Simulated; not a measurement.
Given:

```yaml
crystal:
  lattice:
    - [4.23172, 0.00000, 0.00000]
    - [2.11586, 3.66477, 0.00000]
    - [2.11586, -1.22159, 3.43273]
  atoms:
    - { symbol: In, position: [0.00068, 0.99966, 0.99897] }
    - { symbol: P, position: [0.49932, 0.25034, 0.75103] }
```

No spin polarisation.

Method: PBE (PAW; 420 eV plane waves; no spin-orbit coupling). Settings: 10×10×10 k-points, 0.05 eV Fermi–Dirac smearing.

**Question.** What valence-band top at Γ (three highest levels, from the VBM) does the calculation give?

**Answer.** 0.00, -0.04, -0.04 eV.

**Question.** Predict the band gap.

**Answer.** 0.38 eV.

**Question.** What is the computed pressure (mean of the normal stresses, compression positive)?

**Answer.** -0.36 GPa.

**Question.** What is the computed gap character?

**Answer.** Direct at Γ.

The cells carry an imposed strain or load. Whether these cells are dynamically stable was not tested. The cell was made from InP in the zinc blende structure (space group F-43m, No. 216) by this change: biaxial strain +0.42 %, plane normal [111], relaxed out of plane.
